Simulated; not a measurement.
The complex Zr on the Al site + N vacancy in wurtzite AlN (the Al site; N 1.90 Å away) and its isolated parts, with the Fermi level 2.00 eV above the valence-band maximum, each in its stable bound charge state.

These are PBE, PAW (plane waves to 420 eV) values and carry that method's errors. Cell and caveats: 96-site cell; 2×2×2 shifted k-points; host gap 4.03 eV; charged states image-corrected; corrections pass 1 eV, so highly charged states may be off by several tenths; flagged in the runs: for some of the defects a host whose relaxation on this sampling wasn't shown to rest.

```
defect                                                                                                charge  E_f, elements as references (eV)
----------------------------------------------------------------------------------------------------  ------  --------------------------------
Zr on the Al site                                                                                         +1                              0.92
N vacancy (broken-bond start) [the N site; a neighbour pushed 0.95 Å away from the vacancy, along c]      +1                              4.48
```

### Question
Is the complex bound, by how much, and in which charge state?

### Answer
The complex has charge +1 and E_f = 5.53 eV: 0.92 + 4.48 − (5.53) = -0.13 eV, within the error of this cell, so no clear binding. The charge changes by −1 on pairing, so the value moves with the Fermi level.
